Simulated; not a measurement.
Consider a (111) superlattice of 13 double layers of MgS and 2 of ZnS (both in the zinc blende type), in-plane lattice that of MgS; the cell holds Mg13S15Zn2 (MgS held in this type, which need not be the stable form).

Method: PBE (plane waves to 420 eV, PAW). Scalar-relativistic, without spin–orbit coupling; PBE gaps are too small against experiment. Its k-point mesh 9×9×1, Fermi–Dirac width 0.01 eV.

Question: Predict its period and gap.

Answer: The period is 48.86 Å, the in-plane lattice vector comes out as 4.029 Å and the strain of bulk ZnS held on this lattice, in plane and along the normal is +4.68 %, then -2.56 %. The PBE gap of the superlattice over the mesh and listed points off it comes out as 2.40 eV.
